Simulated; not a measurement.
A 65-atom cell of As interstitial started as a split pair with Si in silicon, charge −1, off equilibrium (a step of a relaxation). Computed with PBE, PAW (plane waves to 420 eV). 2×2×2 shifted k-points, no spin polarisation. The relaxation began from the geometry relaxed at the charge before, with small random moves. Other starts of this defect can end lower.

```
65
Lattice="10.940 0.000 0.000 0.000 10.940 0.000 0.000 0.000 10.940" Properties=species:S:1:pos:R:3 pbc="T T T"
Si    -0.025     2.746     2.795
Si     1.538     1.536     1.560
Si     1.379     4.104     4.117
Si     2.750    -0.033     2.794
Si     2.830     2.830     0.051
Si     4.101     1.377     4.117
Si     4.170     4.171     1.385
Si    -0.005    -0.007     5.488
Si    -0.017     2.752     8.201
Si     1.363     1.362     6.845
Si     1.377     4.093     9.602
Si     2.757    -0.015     8.193
Si     2.736     2.735     5.493
Si     4.093     1.375     9.602
Si     4.104     4.103     6.867
Si     0.000     5.469     0.004
Si     0.011     8.180     2.793
Si     1.350     6.837     1.385
Si     1.367     9.557     4.148
Si     2.743     5.482     2.744
Si     2.699     8.217     0.029
Si     4.098     6.843     4.127
Si     4.097     9.580     1.374
Si    -0.004     5.450     5.449
Si    -0.017     8.168     8.182
Si     1.348     6.798     6.808
Si     1.354     9.522     9.517
Si     2.714     5.472     8.211
Si     2.730     8.185     5.496
Si     4.078     6.867     9.571
Si     4.113     9.575     6.809
Si     5.470    -0.001     0.002
Si     5.479     2.744     2.748
Si     6.835     1.352     1.387
Si     6.844     4.099     4.127
Si     8.184     0.008     2.796
Si     8.221     2.703     0.023
Si     9.560     1.368     4.150
Si     9.582     4.097     1.375
Si     5.449    -0.003     5.445
Si     5.472     2.713     8.211
Si     6.794     1.350     6.803
Si     6.864     4.083     9.568
Si     8.159    -0.010     8.177
Si     8.188     2.732     5.496
Si     9.509     1.347     9.517
Si     9.575     4.109     6.815
Si     5.481     5.484    -0.033
Si     5.460     8.203     2.745
Si     6.800     6.799     1.382
Si     6.825     9.570     4.122
Si     8.204     5.459     2.747
Si     8.164     8.163     0.077
Si     9.570     6.825     4.123
Si     9.490     9.490     1.519
Si     5.468     5.468     5.491
Si     5.467     8.228     8.211
Si     6.838     6.837     6.859
Si     6.855     9.563     9.605
Si     8.231     5.466     8.211
Si     8.200     8.199     5.475
Si     9.564     6.854     9.608
Si     9.559     9.562     6.834
Si    -0.860    -0.849    -0.580
As     0.946     0.917    -0.507
```

Q: Which atoms (counted from 1) feel the largest forces, and how much energy is released by the end of this relaxation?

A: 
```tsv
atom	Fx	Fy	Fz	size (eV/Å)
Si2	0.14	0.07	0.69	0.71
As65	-0.13	-0.11	-0.49	0.51
Si44	-0.12	0.08	-0.25	0.29
Si25	0.14	-0.12	-0.21	0.28
```
Relaxation lowers the energy by 0.090 eV.
